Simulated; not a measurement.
Start from TiO$_{2}$ (space group Pbcn, No. 60; a cell from a computed database, its experimental status unchecked).

```
TiO2
1.0
    4.53757     0.00000     0.00000
    0.00000     5.49498     0.00000
    0.00000     0.00000     4.87909
Ti O
4 8
Cartesian
  2.26879   3.70982   3.65932
  2.26879   1.78516   1.21977
  0.00000   4.53265   1.21977
  0.00000   0.96233   3.65932
  3.30539   3.39704   0.39615
  1.23219   2.09793   4.48295
  3.50097   4.84542   2.83569
  1.03660   0.64956   2.04340
  1.03660   4.84542   4.48295
  3.50097   0.64956   0.39615
  1.23219   3.39704   2.04340
  3.30539   2.09793   2.83569
```

Method: plane-wave PAW DFT at the PBEsol level (unnamed code 420 eV), no spin-orbit coupling.

Base values:

- Density: 4.36 g/cm³
- Shortest interatomic distance: 1.867 Å

Modification: a hydrostatic pressure of 10 GPa.

Task: Predict the new density and shortest interatomic distance.

Result: The density goes up by 0.18 g/cm³, from 4.36 g/cm³ to 4.54 g/cm³; the shortest interatomic distance decreases by 0.017 Å (1.867 Å → 1.850 Å).

Load acts through the strain it causes; cell and atoms are relaxed under it. No phonon test of stability was made. Competing high-pressure phases were not computed. The final runs are not spin-polarised. This is not the structure that TiO2 has at room temperature and ambient pressure.
